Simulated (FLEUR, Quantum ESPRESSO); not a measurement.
A FLEUR input for a self-consistent single point of Zr2HC (P3m1, 4 atoms in the cell) (DFT, PBEsol, all-electron FLAPW (FLEUR), scalar-relativistic valence):

Input of the input generator:

```
scf Zr2HC
&input film=f /
6.3152946799 -0.0000000108 0.0000000000
-3.1576473306 5.4692056306 0.0000000000
0.0000000000 0.0000000000 10.3275422437
1.0
1.0 1.0 1.0

4
40 0.0000000000 0.0000000000 0.7657700000
40 0.3333333333 0.6666666667 0.2347300000
1 0.0000000000 0.0000000000 0.3876800000
6 0.6666666667 0.3333333333 0.9958200000

&comp jspins=1 /
&exco xctyp='PBEs' /
&kpt div1=13 div2=13 div3=7 /
&end /
```

```xml
<?xml version="1.0" encoding="UTF-8" standalone="no"?>
<fleurInput fleurInputVersion="0.39">
   <comment>
      scf Zr2HC                                                                                           
   </comment>
   <calculationSetup>
      <cutoffs Kmax="4.8" Gmax="16.8" GmaxXC="16.8" numbands="0"/>
      <scfLoop itmax="100" minDistance="0.00001" maxIterBroyd="40" imix="Anderson" alpha="0.05" precondParam="0.0" spinf="2.0"/>
      <coreElectrons ctail="T" frcor="F" kcrel="0" coretail_lmax="0"/>
      <xcFunctional name="PBEs" relativisticCorrections="F"/>
      <magnetism jspins="1"/>
      <soc l_soc="F" theta="0.0" phi="0.0" spav="F"/>
      <expertModes spex="0" secvar="F"/>
      <geometryOptimization l_f="T" forcealpha="1.0" forcemix="BFGS" epsdisp="0.00001" epsforce="0.00001"/>
      <ldaU l_linMix="F" mixParam="0.05" spinf="1.0"/>
   </calculationSetup>
   <cell>
      <bzIntegration valenceElectrons="29.0" mode="hist" fermiSmearingEnergy="0.00367493">
         <kPointListSelection listName="default-1"/>
         <!-- k-points included here -->
         <xi:include xmlns:xi="http://www.w3.org/2001/XInclude" href="kpts.xml"> </xi:include>
      </bzIntegration>
      <!-- symmetry operations included here -->
      <xi:include xmlns:xi="http://www.w3.org/2001/XInclude" href="sym.xml"> </xi:include>
      <bulkLattice scale="1.0">
         <bravaisMatrix>
            <row-1>    6.3152946799000000    -0.0000000108000000     0.0000000000000000</row-1>
            <row-2>   -3.1576473306000001     5.4692056306000003     0.0000000000000000</row-2>
            <row-3>    0.0000000000000000     0.0000000000000000    10.3275422437000000</row-3>
         </bravaisMatrix>
      </bulkLattice>
   </cell>
   <atomSpecies>
      <species name="Zirconium (Zr)" element="Zr" atomicNumber="40">
         <mtSphere radius="2.49" gridPoints="877" logIncrement="0.015"/>
         <atomicCutoffs lmax="10" lnonsphr="8"/>
         <electronConfig flipSpins="F">
            <coreConfig>(1s1/2) (2s1/2) (2p1/2) (2p3/2) (3s1/2) (3p1/2) (3p3/2) (3d3/2) (3d5/2)</coreConfig>
            <valenceConfig>(4s1/2) (4p1/2) (4p3/2) (5s1/2) (4d3/2) (4d5/2)</valenceConfig>
            <stateOccupation state="(4d3/2)" spinUp="0.4" spinDown="0.4"/>
            <stateOccupation state="(4d5/2)" spinUp="0.6" spinDown="0.6"/>
         </electronConfig>
         <energyParameters s="5" p="5" d="4" f="4"/>
         <lo type="SCLO" l="0" n="4" eDeriv="0"/>
         <lo type="SCLO" l="1" n="4" eDeriv="0"/>
      </species>
      <species name="Hydrogen (H)" element="H" atomicNumber="1">
         <mtSphere radius="1.08" gridPoints="381" logIncrement="0.022"/>
         <atomicCutoffs lmax="6" lnonsphr="4"/>
         <electronConfig flipSpins="F">
            <coreConfig></coreConfig>
            <valenceConfig>(1s1/2)</valenceConfig>
            <stateOccupation state="(1s1/2)" spinUp="0.5" spinDown="0.5"/>
         </electronConfig>
         <energyParameters s="1" p="2" d="3" f="4"/>
      </species>
      <species name="Carbon (C)" element="C" atomicNumber="6">
         <mtSphere radius="1.49" gridPoints="527" logIncrement="0.02"/>
         <atomicCutoffs lmax="6" lnonsphr="4"/>
         <electronConfig flipSpins="F">
            <coreConfig>(1s1/2)</coreConfig>
            <valenceConfig>(2s1/2) (2p1/2) (2p3/2)</valenceConfig>
            <stateOccupation state="(2p1/2)" spinUp="0.3333333333333" spinDown="0.3333333333333"/>
            <stateOccupation state="(2p3/2)" spinUp="0.6666666666667" spinDown="0.6666666666667"/>
         </electronConfig>
         <energyParameters s="2" p="2" d="3" f="4"/>
      </species>
   </atomSpecies>
   <atomGroups>
      <atomGroup species="Zirconium (Zr)">
         <relPos label="                   1">.0000000000 .0000000000 -.2342300000</relPos>
         <force calculate="T" relaxXYZ="TTT"/>
      </atomGroup>
      <atomGroup species="Zirconium (Zr)">
         <relPos label="                   2">1.000/3.000 -1.000/3.000 .2347300000</relPos>
         <force calculate="T" relaxXYZ="TTT"/>
      </atomGroup>
      <atomGroup species="Hydrogen (H)">
         <relPos label="                   3">.0000000000 .0000000000 .3876800000</relPos>
         <force calculate="T" relaxXYZ="TTT"/>
      </atomGroup>
      <atomGroup species="Carbon (C)">
         <relPos label="                   4">-1.000/3.000 1.000/3.000 -.0041800000</relPos>
         <force calculate="T" relaxXYZ="TTT"/>
      </atomGroup>
   </atomGroups>
   <output dos="F" band="F" slice="F">
      <checks vchk="F" cdinf="F"/>
      <bandDOS minEnergy="-.5*Htr" maxEnergy="0.5*Htr" sigma="0.015" storeEVData="T"/>
      <vacuumDOS vacdos="F" integ="F" star="F" nstars="0" locx1="0.0" locy1="0.0" locx2="0.0" locy2="0.0" nstm="0" tworkf="0.0"/>
      <unfoldingBand unfoldBand="F" supercellX="1" supercellY="1" supercellZ="1"/>
      <plotting iplot="0" polar="F">
         <plot TwoD="T" vec1="  1.0  0.0  0.0" vec2="  0.0  1.0  0.0" vec3="  0.0  0.0  1.0" zero="  0.0  0.0  0.0" file="plot"/>
      </plotting>
      <chargeDensitySlicing numkpt="0" minEigenval="0.0" maxEigenval="0.0" nnne="0" pallst="F"/>
      <specialOutput eonly="F"/>
      <magneticCircularDichroism mcd="F" energyLo="-10.0" energyUp="0.0"/>
   </output>
  <!-- We include the file relax.xml here to enable relaxations (see documentation) -->
  <xi:include xmlns:xi="http://www.w3.org/2001/XInclude" href="relax.xml"> <xi:fallback/> </xi:include>
</fleurInput>
```

**Question.** Translate this input to Quantum ESPRESSO.

**Answer.** This is the input that was run; spellings and numerical settings could be chosen otherwise.

```fortran
&control
   calculation = 'scf',
   prefix = 'zr2hc',
   outdir = './work',
   pseudo_dir = './',
   tprnfor = .true.,
   tstress = .true.,
/
&system
   ibrav = 0,
   nat = 4,
   ntyp = 3,
   ecutwfc = 40,
   ecutrho = 320,
   occupations = 'smearing',
   smearing = 'fd',
   degauss = 0.0073499,
/
&electrons
   conv_thr = 1.0d-10,
/
ATOMIC_SPECIES
Zr    91.2240  zr_pbesol_v1.uspp.F.UPF
H      1.0080  h_pbesol_v1.4.uspp.F.UPF
C     12.0110  c_pbesol_v1.2.uspp.F.UPF
ATOMIC_POSITIONS crystal
Zr    0.00000000    0.00000000    0.76577000
Zr    0.33333333    0.66666667    0.23473000
H     0.00000000    0.00000000    0.38768000
C     0.66666667    0.33333333    0.99582000
K_POINTS automatic
13 13 7  0 0 0
CELL_PARAMETERS angstrom
   3.34191002     0.00000000     0.00000000
  -1.67095501     2.89417898     0.00000000
   0.00000000     0.00000000     5.46510000
```

Basis, cutoffs, solver keys and any potentials are the target program's own. This input uses DFT, PBEsol, plane waves, GBRV 1.5 ultrasoft (PBESOL) pseudopotentials.

The starting cell comes from a database of computed structures (which also holds hypothetical and non-ambient phases and stackings), without a prior relaxation at this level.
